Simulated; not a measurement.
Take TlInTe$_{2}$ (space group I4/mcm, No. 140; a = 8.403 Å, c = 7.133 Å) as the base.

Modification: full substitution Te → O, then cell and atoms are relaxed.

Levels (PAW): PBEsol (420 eV, scalar-relativistic without spin-orbit coupling); PBEsol+SOC (420 eV, spin-orbit coupling included).

The geometry is relaxed with PBEsol.

| Quantity | Result |
|---|---|
| PBEsol pressure | 0.00 GPa |
| PBEsol lowest conduction level above the VBM at special points | X 0.87 eV; M 1.02 eV; Z₀ 1.41 eV; Z 1.41 eV |

Problem. Predict the pressure, lowest conduction level above the VBM at special points and electron mass from PBEsol+SOC.

Solution. The pressure goes from zero to -0.26 GPa; the lowest conduction level above the VBM at special points becomes X 0.81 eV; M 0.80 eV; Z₀ 1.20 eV; Z 1.20 eV (PBEsol: X 0.87 eV; M 1.02 eV; Z₀ 1.41 eV; Z 1.41 eV); the electron mass comes out as 0.082 mₑ along c, 0.56 mₑ across (at M).

Single points use the geometry relaxed with PBEsol. Differences between runs with and without spin-orbit coupling are approximate. Spin-orbit coupling, missing from the scalar runs, can matter with Tl. The levels and masses belong to the bands next to the band gap. Effective masses come from finite differences of ±0.01 Å⁻¹. Stability against distortions was not tested. As relaxed here, TlInO2 is a hypothetical phase, not in the database extracts checked.
